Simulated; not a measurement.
Start of a relaxation of (ZnS)6/(ZnSe)2 wurtzite (11-20) superlattice on ZnSe (ZnS and ZnSe held in this type, which need not be the stable form):

```
CELL_PARAMETERS angstrom
      7.01030     0.00000     0.00000
      0.00000     6.64665     0.00000
      0.00000     0.00000    15.17689
ATOMIC_POSITIONS crystal
  Zn 0.00000 0.00000 0.00000
  S  0.00000 0.37600 0.00000
  Zn 0.66667 0.50000 0.00000
  S  0.66667 0.87600 0.00000
  Zn 0.50000 0.00000 0.12222
  S  0.50000 0.37600 0.12222
  Zn 0.16667 0.50000 0.12222
  S  0.16667 0.87600 0.12222
  Zn 0.00000 0.00000 0.24443
  S  0.00000 0.37600 0.24443
  Zn 0.66667 0.50000 0.24443
  S  0.66667 0.87600 0.24443
  Zn 0.50000 0.00000 0.36665
  S  0.50000 0.37600 0.36665
  Zn 0.16667 0.50000 0.36665
  S  0.16667 0.87600 0.36665
  Zn 0.00000 0.00000 0.48886
  S  0.00000 0.37600 0.48886
  Zn 0.66667 0.50000 0.48886
  S  0.66667 0.87600 0.48886
  Zn 0.50000 0.00000 0.61108
  S  0.50000 0.37600 0.61108
  Zn 0.16667 0.50000 0.61108
  S  0.16667 0.87600 0.61108
  Zn 0.00000 0.00000 0.73886
  Se 0.00000 0.37600 0.73886
  Zn 0.66667 0.50000 0.73886
  Se 0.66667 0.87600 0.73886
  Zn 0.50000 0.00000 0.87222
  Se 0.50000 0.37600 0.87222
  Zn 0.16667 0.50000 0.87222
  Se 0.16667 0.87600 0.87222
```

Method: PBE (plane waves to 420 eV, PAW). Spin–orbit coupling is left out. Its k-point mesh 4×4×2, Fermi–Dirac width 0.01 eV.

Held fixed: cell quantities a, b, angles; free forces relaxed under 0.02 eV/Å.

Q: What does it relax into, and how much energy is released?

A: The energy falls by 0.287 eV, and the end has space group Pca2_1, which the start had and the run cannot lower.

```
CELL_PARAMETERS angstrom
      7.01030     0.00000     0.00000
      0.00000     6.64665     0.00000
      0.00000     0.00000    15.19731
ATOMIC_POSITIONS crystal
  Zn 0.99479 0.00724 0.00115
  S  0.99176 0.37310 0.00019
  Zn 0.67188 0.50724 0.00115
  S  0.67490 0.87310 0.00019
  Zn 0.49838 0.00553 0.12180
  S  0.49229 0.37515 0.12193
  Zn 0.16829 0.50553 0.12180
  S  0.17437 0.87515 0.12193
  Zn 0.99977 0.00515 0.24458
  S  0.99210 0.37537 0.24409
  Zn 0.66690 0.50515 0.24458
  S  0.67456 0.87537 0.24409
  Zn 0.49977 0.00515 0.36650
  S  0.49210 0.37537 0.36699
  Zn 0.16690 0.50515 0.36650
  S  0.17456 0.87537 0.36699
  Zn 0.99838 0.00553 0.48928
  S  0.99229 0.37515 0.48915
  Zn 0.66829 0.50553 0.48928
  S  0.67437 0.87515 0.48915
  Zn 0.49479 0.00724 0.60993
  S  0.49176 0.37310 0.61089
  Zn 0.17188 0.50724 0.60993
  S  0.17490 0.87310 0.61089
  Zn 0.00912 0.99225 0.73655
  Se 0.99631 0.37021 0.73923
  Zn 0.65754 0.49225 0.73655
  Se 0.67035 0.87021 0.73923
  Zn 0.50912 0.99225 0.87453
  Se 0.49631 0.37021 0.87185
  Zn 0.15754 0.49225 0.87453
  Se 0.17035 0.87021 0.87185
```
